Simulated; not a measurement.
Here is the system:

```yaml
crystal:
  lattice:
    - [2.55919, 0.00000, 0.00000]
    - [-1.27959, 2.21632, 0.00000]
    - [0.00000, 0.00000, 4.23214]
  atoms:
    - { symbol: B, position: [0.66667, 0.33333, 0.99993] }
    - { symbol: B, position: [0.33333, 0.66667, 0.49993] }
    - { symbol: N, position: [0.66667, 0.33333, 0.62527] }
    - { symbol: N, position: [0.33333, 0.66667, 0.12527] }
```

No spin polarisation.

Computed with Kohn–Sham DFT with the PBE functional, run with PAW and 420 eV plane waves, no spin-orbit coupling. Settings: 15×15×8 k-points, 0.05 eV Fermi–Dirac smearing.

Predict the electron mass, valence-band top at Γ, width of the top valence band and gap character.

The electron mass is roughly 0.3 mₑ along c, 0.5 to 0.6 mₑ across (at K) and the valence-band top at Γ (three highest levels, from the VBM) comes out as 0.00, 0.00, -0.25 eV. The width of the top valence band is 5.34 eV. The gap character is indirect, Γ → K.

Load acts through the strain it causes; cell and atoms are relaxed under it. Effective masses come from finite differences of ±0.01 Å⁻¹, whose numerical noise here is larger than the effect of this small load on the electron mass. Whether these cells are dynamically stable was not tested. The cell was made from BN in the wurtzite structure (space group P6_3mc, No. 186) by this change: pressure −2 GPa.
